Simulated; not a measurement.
# Cotunnite HfO₂ (model structure): properties by level of theory

```json
[
 {"level (code)": "LDA", "equilibrium volume per atom (Å³/atom)": "9.52", "formation enthalpy (eV/atom)": "-3.801"},
 {"level (code)": "PBE", "equilibrium volume per atom (Å³/atom)": "10.17", "formation enthalpy (eV/atom)": "-3.323"},
 {"level (code)": "PBEsol", "equilibrium volume per atom (Å³/atom)": "9.79", "formation enthalpy (eV/atom)": "-3.474"},
 {"level (code)": "r²SCAN", "equilibrium volume per atom (Å³/atom)": "9.91", "formation enthalpy (eV/atom)": "-3.686"}
]
```

The program's density-functional and Hartree–Fock values are scalar-relativistic unless marked +SOC, with PAW data made under PBE.

A model structure was made by putting elements into a prototype or built by hand; it is no filed structure, need not be a known phase, and can be a saddle point held by its symmetry.

The program is a code for electronic structure.
